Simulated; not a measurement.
```yaml
crystal:
  lattice:
    - [4.10695, 0.00000, 0.00000]
    - [0.00000, 4.10695, 0.00000]
    - [0.00000, 0.00000, 38.51959]
  atoms:
    - { symbol: Pb, position: [0.00000, 0.00000, 0.99337] }
    - { symbol: O, position: [0.50000, 0.50000, 0.00222] }
    - { symbol: Zr, position: [0.50000, 0.50000, 0.05524] }
    - { symbol: O, position: [0.50000, 0.00000, 0.06234] }
    - { symbol: O, position: [0.00000, 0.50000, 0.06234] }
    - { symbol: Pb, position: [0.00000, 0.00000, 0.10474] }
    - { symbol: O, position: [0.50000, 0.50000, 0.11384] }
    - { symbol: Zr, position: [0.50000, 0.50000, 0.16672] }
    - { symbol: O, position: [0.50000, 0.00000, 0.17375] }
    - { symbol: O, position: [0.00000, 0.50000, 0.17375] }
    - { symbol: Pb, position: [0.00000, 0.00000, 0.21644] }
    - { symbol: O, position: [0.50000, 0.50000, 0.22564] }
    - { symbol: Zr, position: [0.50000, 0.50000, 0.27850] }
    - { symbol: O, position: [0.50000, 0.00000, 0.28552] }
    - { symbol: O, position: [0.00000, 0.50000, 0.28552] }
    - { symbol: Pb, position: [0.00000, 0.00000, 0.32824] }
    - { symbol: O, position: [0.50000, 0.50000, 0.33744] }
    - { symbol: Zr, position: [0.50000, 0.50000, 0.39029] }
    - { symbol: O, position: [0.50000, 0.00000, 0.39732] }
    - { symbol: O, position: [0.00000, 0.50000, 0.39732] }
    - { symbol: Pb, position: [0.00000, 0.00000, 0.44006] }
    - { symbol: O, position: [0.50000, 0.50000, 0.44924] }
    - { symbol: Zr, position: [0.50000, 0.50000, 0.50205] }
    - { symbol: O, position: [0.50000, 0.00000, 0.50918] }
    - { symbol: O, position: [0.00000, 0.50000, 0.50918] }
    - { symbol: Pb, position: [0.00000, 0.00000, 0.55212] }
    - { symbol: O, position: [0.50000, 0.50000, 0.56102] }
    - { symbol: Zr, position: [0.50000, 0.50000, 0.61347] }
    - { symbol: O, position: [0.50000, 0.00000, 0.62160] }
    - { symbol: O, position: [0.00000, 0.50000, 0.62160] }
    - { symbol: Sr, position: [0.00000, 0.00000, 0.66363] }
    - { symbol: O, position: [0.50000, 0.50000, 0.67370] }
    - { symbol: Sn, position: [0.50000, 0.50000, 0.72535] }
    - { symbol: O, position: [0.50000, 0.00000, 0.73278] }
    - { symbol: O, position: [0.00000, 0.50000, 0.73278] }
    - { symbol: Sr, position: [0.00000, 0.00000, 0.77381] }
    - { symbol: O, position: [0.50000, 0.50000, 0.78381] }
    - { symbol: Sn, position: [0.50000, 0.50000, 0.83556] }
    - { symbol: O, position: [0.50000, 0.00000, 0.84312] }
    - { symbol: O, position: [0.00000, 0.50000, 0.84312] }
    - { symbol: Sr, position: [0.00000, 0.00000, 0.88390] }
    - { symbol: O, position: [0.50000, 0.50000, 0.89415] }
    - { symbol: Sn, position: [0.50000, 0.50000, 0.94603] }
    - { symbol: O, position: [0.50000, 0.00000, 0.95236] }
    - { symbol: O, position: [0.00000, 0.50000, 0.95236] }
```

Method: PBE (plane waves to 420 eV, PAW). No spin–orbit coupling; with elements this heavy it can move edges by tenths of an eV. Its k-point mesh 6×6×1, Fermi–Dirac width 0.01 eV.

Question: This cell holds two materials in layers. Name them, and give its gap.

Answer: A (001) superlattice of 6 unit cells of PbZrO3 and 3 of SrSnO3 (both in the cubic perovskite type), in-plane lattice that of SrSnO3; the cell holds Pb6O27Zr6Sr3Sn3 (PbZrO3 and SrSnO3 held in this type, which need not be the stable form; untilted, as the cell's symmetry holds it, where a distortion can lie lower; ending in P4mm with a mean c/a of 1.04, so no longer cubic).
The strain of bulk PbZrO3 held on this lattice, in plane and along the normal is -1.90 %, then +1.22 % and the PBE gap of the superlattice over the mesh and listed points off it is 0.45 eV. The band offsets is not given, since the middle of a layer isn't like its bulk (the averaged potential bends, or planes rumple or pair).
